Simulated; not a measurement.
## Response to strain in In2Ni3Se2

Take In₂Ni₃Se₂ (space group R-3m, No. 166; a = 5.348 Å, c = 14.072 Å (hexagonal axes); non-magnetic; a cell from a computed database, its experimental status unchecked) as the base. Axes: x lies along a and z along c of the hexagonal cell.

Strains are applied to the cell and any free atomic positions relax; under biaxial strain the out-of-plane vector relaxes too; under stress the whole cell relaxes.

Calculations: plane-wave PAW DFT at the PBEsol level (unnamed code 420 eV), scalar-relativistic without spin-orbit coupling.

Notes on the quantities. energy relative to the base: free energy F.

```tsv
variant	energy relative to the base	volume per atom
base	0 meV/atom	16.60 Å³
biaxial strain −3.80 %, plane normal [001], relaxed out of plane	[?]	15.86 Å³
uniaxial strain ε_zz = −2.99 %	[?]	16.10 Å³
uniaxial stress, 1 GPa tension along z	[?]	16.66 Å³
```

Problem. Complete the table.

Solution. 
- biaxial strain −3.80 %, plane normal [001], relaxed out of plane, energy relative to the base: +27 meV/atom
- uniaxial strain ε_zz = −2.99 %, energy relative to the base: +7.8 meV/atom
- uniaxial stress, 1 GPa tension along z, energy relative to the base: +0.5 meV/atom

Without a gap, meshes like the base's 11×11×11 leave anisotropic stresses uncertain by several tenths of a GPa, and small strain energies with them. Beyond what the load breaks, stability against distortions was not tested. Seeded moments were not kept for the base. The final runs are not spin-polarised.
